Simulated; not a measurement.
(ZnSe)3/(CuI)9 zinc blende (110) superlattice on ZnSe, space group Pmm2.

The geometry comes from a PBE relaxation.

```xyz
24
Lattice="4.0540 0.0000 0.0000 0.0000 5.7322 0.0000 0.0000 0.0000 26.5207" Properties=species:S:1:pos:R:3 pbc="T T T"
Zn     0.0000     0.0843     0.1560
Se     2.0270     1.4395    -0.0049
Zn     2.0270     2.8162     2.0549
Se     0.0000     4.2508     2.0549
Zn     0.0000     0.0843     3.9538
Se     2.0270     1.4395     4.1146
Cu     2.0270     2.6926     6.1193
I      0.0000     4.3394     6.2972
Cu     0.0000    -0.0596     8.5346
I      2.0270     1.5326     8.4986
Cu     2.0270     2.7924    10.7717
I      0.0000     4.3884    10.7891
Cu     0.0000    -0.0672    13.0524
I      2.0270     1.5261    13.0460
Cu     2.0270     2.7958    15.3152
I      0.0000     4.3898    15.3152
Cu     0.0000    -0.0672    17.5780
I      2.0270     1.5261    17.5844
Cu     2.0270     2.7924    19.8587
I      0.0000     4.3884    19.8413
Cu     0.0000    -0.0596    22.0958
I      2.0270     1.5326    22.1318
Cu     2.0270     2.6926    24.5111
I      0.0000     4.3394    24.3332
```

These are HSE06 (plane waves to 420 eV, PAW) values and carry that method's errors. No spin–orbit coupling; with elements this heavy it can move edges by tenths of an eV. Its k-point mesh 4×3×1, Fermi–Dirac width 0.01 eV. HSE06 ran on meshes of its own (4×3×1); its edges and gaps are taken over the mesh and over extra points off it, mostly where PBE has its edges.

### Question
List the levels next to the gap at (0.000, 0.000, 0.500) of this cell's own (folded) zone, from the top of the valence band (the table ends after a fixed count of bands, which can cut a degenerate set).

### Answer
| band | E − E_v (eV) |
|---|---|
| v4 | -0.280 |
| v3 | -0.151 |
| v2 | -0.110 |
| v1 | 0.000 |
| c1 | 2.079 |
| c2 | 2.874 |
| c3 | 3.166 |
| c4 | 3.191 |
